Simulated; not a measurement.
Input:

End structure of the (11-22) surface of hcp Os in its 1x1 cell, outermost plane spacing 1.16 Å in the ideal cut:

```yaml
crystal:
  lattice:
    - [4.77047, 0.00000, 0.00000]
    - [0.00000, 5.14565, 0.00000]
    - [0.00000, 0.00000, 26.50000]
  atoms:
    - { symbol: Os, position: [0.32932, 0.82046, 0.30830] }
    - { symbol: Os, position: [0.17068, 0.32046, 0.30830] }
    - { symbol: Os, position: [0.82766, 0.95974, 0.34517] }
    - { symbol: Os, position: [0.67234, 0.45974, 0.34517] }
    - { symbol: Os, position: [0.33808, 0.11073, 0.39064] }
    - { symbol: Os, position: [0.16192, 0.61073, 0.39064] }
    - { symbol: Os, position: [0.83123, 0.24840, 0.43360] }
    - { symbol: Os, position: [0.66877, 0.74840, 0.43360] }
    - { symbol: Os, position: [0.33341, 0.39806, 0.47838] }
    - { symbol: Os, position: [0.16659, 0.89806, 0.47838] }
    - { symbol: Os, position: [0.83341, 0.53443, 0.52162] }
    - { symbol: Os, position: [0.66659, 0.03443, 0.52162] }
    - { symbol: Os, position: [0.33123, 0.68409, 0.56640] }
    - { symbol: Os, position: [0.16877, 0.18409, 0.56640] }
    - { symbol: Os, position: [0.83808, 0.82175, 0.60936] }
    - { symbol: Os, position: [0.66192, 0.32175, 0.60936] }
    - { symbol: Os, position: [0.32766, 0.97274, 0.65483] }
    - { symbol: Os, position: [0.17234, 0.47274, 0.65483] }
    - { symbol: Os, position: [0.82932, 0.11202, 0.69170] }
    - { symbol: Os, position: [0.67068, 0.61202, 0.69170] }
```

Slab: 20 atoms, 10.5 Å thick at the start (thin: gaps and levels are the slab's own); k 8x7x1, smearing 0.1 eV, dipole-corrected; single point; on the structure that PBE left under its start's symmetry; no spin, no spin-orbit, no U.

Q: What is the computed work function of the top face (r2SCAN, at the PBE geometry)?

A: 4.98 eV

Q: Predict the surface energy (mean of both faces) from r2SCAN, at the PBE geometry.

A: 4.10 J/m²
